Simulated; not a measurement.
```
CELL_PARAMETERS angstrom
      3.21792     0.00000     0.00000
     -1.60896     2.78680     0.00000
      0.00000     0.00000    26.22611
ATOMIC_POSITIONS crystal
  Ga 0.00000 0.00000 0.99987
  N  0.00000 0.00000 0.07514
  Ga 0.66667 0.33333 0.09979
  N  0.66667 0.33333 0.17511
  Ga 0.33333 0.66667 0.19992
  N  0.33333 0.66667 0.27518
  Ga 0.66667 0.33333 0.29990
  N  0.66667 0.33333 0.37516
  Ga 0.33333 0.66667 0.39988
  N  0.33333 0.66667 0.47514
  Ga 0.66667 0.33333 0.49986
  N  0.66667 0.33333 0.57512
  Ga 0.33333 0.66667 0.59985
  N  0.33333 0.66667 0.67512
  Ga 0.66667 0.33333 0.69977
  N  0.66667 0.33333 0.77509
  Ga 0.00000 0.00000 0.79991
  N  0.00000 0.00000 0.87517
  Ga 0.66667 0.33333 0.89988
  N  0.66667 0.33333 0.97514
```

The numbers are results of PBE (plane waves to 420 eV, PAW), not measurements. Scalar-relativistic, without spin–orbit coupling; PBE gaps are too small against experiment. Its k-point mesh 9×9×2, Fermi–Dirac width 0.01 eV.

Q: Which polytype is this, and how does it compare with the cubic form?

A: GaN 10H (hchhhhhchh), stacking ACBCBCBCAC, hexagonality 80 %, space group P3m1 (a stacking that need not occur in nature); -4.3 meV/atom against 3C, layer spacing over a = 0.8150 (ideal 0.8165).
